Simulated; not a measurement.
A computed series for HfN: response to strain

Start from HfN in the rock salt structure (space group Fm-3m, No. 225; a = 4.4683 Å; relaxed with 0.1 eV smearing). Axes: x, y, z lie along the cube axes.

Strains are applied to the cell and any free atomic positions relax; under biaxial strain the out-of-plane vector relaxes too.

Level of theory: LDA (plane waves to 420 eV, PAW, no spin-orbit coupling).

Candidates:
(a) biaxial strain −0.50 %, plane normal [001], relaxed out of plane
(b) biaxial strain −2.50 %, plane normal [001], relaxed out of plane
(c) biaxial strain −3.00 %, plane normal [001], relaxed out of plane

Notes on the quantities. energy relative to the base: free energy F.

Q: Order them by energy relative to the base, highest first.

A: (c) biaxial strain −3.00 %, plane normal [001], relaxed out of plane (+53 meV/atom), (b) biaxial strain −2.50 %, plane normal [001], relaxed out of plane (+36 meV/atom), (a) biaxial strain −0.50 %, plane normal [001], relaxed out of plane (+1.3 meV/atom)

Whether these cells are dynamically stable was not tested. All final runs are without spin polarisation. An odd electron count without spin: HfN.

The program is a first-principles code.
